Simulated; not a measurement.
Input and output of a self-consistent single point for ZrS2 (P3m1, 3 atoms in the cell) (unnamed code)

Method of the run: PBE (plane waves, PAW; the unnamed code).

Input:

Unnamed-code input:
```yaml
crystal:
  lattice:
    - [1.83549000, -3.17916200, 0.00000000]
    - [1.83549000, 3.17916200, 0.00000000]
    - [0.00000000, 0.00000000, 5.83746000]
  atoms:
    - { symbol: Zr, position_ang: [0.00000000, 0.00000000, 0.04999784] }
    - { symbol: S, position_ang: [1.83549000, 1.05972279, 1.45936500] }
    - { symbol: S, position_ang: [1.83549000, -1.05972279, 4.37809500] }
basis:
  ecutwfc: 420.0 eV
kpoints:
  mp_grid: { grid: [8, 8, 4] }
hamiltonian:
  xc: pbe
  pseudopotentials: { kind: paw }
scf:
  occupations: { method: fermi_dirac, width: 0.02 eV }
output:
  forces: true
  eigenvalues: true
  stress: true
```

The program printed (abridged):

```
WARN the atoms were moved onto the symmetric positions of the space group found under crystal.symmetry.tolerance 1.0e-5 (fractional …
WARN dft: RAYON_NUM_THREADS=1 ignored (pool sized by the plan → 1); use --threads N
Pseudopotentials: kind: paw
Pseudopotential: Zr, paw, valence charge 12
Pseudopotential: S, paw, valence charge 6
Crystal: 3 atoms, lattice volume = 68.127 Å³
Basis set: ecut = 420 eV, 1339 PW (Γ), exchange–correlation on 50×50×80 points (8 copies of the dense FFT grid, shifted against one another)
Bands: 16, of which v1, the nominal top of the filled ones, is band 12 counted from 1 (11 counted from 0)
Symmetry: 6 space group operations
Space group: P3m1 (ITA 156), of the structure as read, at distance tolerance 4.1e-5 Å
k-points: 35 of 256 (time reversal used)
Initial density: superposition of atomic densities (neutral atoms: chi_scale 0, normalization atom), corrected by the library's trained network
Initial wavefunctions: pseudopotential atomic-orbital guess
Eigensolver: davidson
Functional: x = pbe(κ = 0.804, μ = 0.2195149727645171), c = pbe(β = 0.06672455060314922)
SCF iter   1: F=—  HF=-5992.595011 eV  |F-HF|=—  |Δ(HF+E_count)|=         —  Δρ=1.36e-3  dr2=1.71e-3  ethr=1.77e-3  ⟨swp⟩=6.2  Hψ=3116  notcnv=0
all-band conjugate gradients solve this SCF's bands
preconditioner: auto → Resta (q_TF=auto, 2.293 Å⁻¹)
SCF iter   2: F=—  HF=-5992.594250 eV  |F-HF|=—  |Δ(HF+E_count)|=   7.61e-4  Δρ=7.09e-4  dr2=3.46e-4  ethr=7.11e-6  ⟨swp⟩=2.2  Hψ=1150  notcnv=0
SCF iter   3: F=—  HF=-5992.594426 eV  |F-HF|=—  |Δ(HF+E_count)|=   1.76e-4  Δρ=1.59e-4  dr2=1.59e-5  ethr=1.44e-6  ⟨swp⟩=2.0  Hψ=776  notcnv=0
SCF iter   4: F=—  HF=-5992.594517 eV  |F-HF|=—  |Δ(HF+E_count)|=   9.18e-5  Δρ=4.87e-5  dr2=2.29e-6  ethr=6.64e-8  ⟨swp⟩=2.2  Hψ=824  notcnv=0
SCF iter   5: F=—  HF=-5992.594519 eV  |F-HF|=—  |Δ(HF+E_count)|=   1.62e-6  Δρ=1.23e-5  dr2=2.07e-7  ethr=9.53e-9  ⟨swp⟩=2.0  Hψ=797  notcnv=0
SCF iter   6: F=-5992.594519 eV  HF=-5992.594519 eV  |F-HF|=2.10e-8  |Δ(HF+E_count)|=   1.51e-7  Δρ=5.66e-6  dr2=4.78e-8  ethr=4.17e-10  ⟨swp⟩=4.7  Hψ=2057  notcnv=0
SCF 1 converged in 6 iterations: F = -5992.594519 eV  dr2 = 4.78e-8
SCF converged after 6 iterations
Free energy (F): -5992.594519 eV
Harris-Foulkes:  -5992.594519 eV  (|F-HF|=2.10e-8)
Internal energy: -5992.594519 eV  (E = F + TS)
E sigma→0 (E₀):  -5992.594519 eV
Fermi energy:    7.575136 eV
--- Per-component energies (eV) ---
  E_band       = -164.745232
  E_kinetic    = 546.140201
  E_local      = -1277.795535  (includes V_loc(G=0)·N_el)
  E_nonlocal   = 134.615168
  E_hartree    = 444.112450
  E_xc         = -356.703444
  E_vxc        = -366.751769  (∫ρ·V_xc dr)
  E_paw        = -4153.808050  (= ΣΔE_a)
  E_vpaw       = -89.183040  (= ΣTr[D̂ρ^β])
  E_aug_tail   = 0.000027  (compensation charges beyond the density's cutoff)
  E_ewald      = -1329.155337
  E_smearing   = -0.000000  (= −TS)
  E_closure    = -0.000000  (closes the sum)
  Σ components = -5992.594519   (vs F -5992.594519, Δ=0.00e0)
--- Forces (eV/Å), atoms counted from 1 ---
  atom   1  Zr    -0.00000000    -0.00000000    -0.68812141
  atom   2  S      0.00000000    -0.00000000     0.20173872
  atom   3  S      0.00000000     0.00000000     0.48631987
  max |Σ_I F_I| component: 6.28e-5 eV/Å
--- Stress (GPa, compression-positive) ---
        0.564192       0.000000      -0.000000
       -0.000000       0.564192       0.000000
       -0.000000       0.000000       0.962028
  P = ⅓ Tr σ = 0.6968 GPa (6.968 kbar)
  The stress holds the Pulay correction. Without it, at fixed plane waves, as pw.x and ABINIT print it: P = 0.6807 GPa
--- Band table (eV; the first three rows and the last of 35) ---
  k-point 0: bands = ["-41.9283", "-19.9860", "-19.8383", "-19.8383", "-5.6298", "-4.1067", "2.6468", "4.2980", "4.2980", "7.0089", "7.0089", "7.1673", "8.6474", "8.6474", "9.4061", "11.8919"]
  k-point 1: bands = ["-41.9283", "-19.9864", "-19.8383", "-19.8383", "-5.5093", "-4.3016", "3.0954", "4.3206", "4.3206", "6.2849", "6.9277", "6.9277", "8.6275", "8.6275", "9.6436", "12.0982"]
  k-point 2: bands = ["-41.9283", "-19.9867", "-19.8382", "-19.8382", "-5.3399", "-4.5416", "3.8144", "4.3441", "4.3441", "5.2708", "6.8489", "6.8489", "8.6070", "8.6070", "9.7526", "12.3207"]
  k-point 34: bands = ["-41.9077", "-20.0475", "-19.9762", "-19.9234", "-4.5107", "-4.1472", "3.2672", "3.6289", "4.3706", "4.8872", "5.2444", "5.6132", "9.1134", "9.9899", "10.1161", "12.2101"]
```

The run converged in 6 iterations.

The starting cell has typed, rounded lattice constants, without a prior relaxation at this level. Its lattice was rescaled by up to half a per cent. One atom was moved a little off its site on purpose. The unnamed code's pressure includes its estimate of the finite-basis (Pulay) stress.
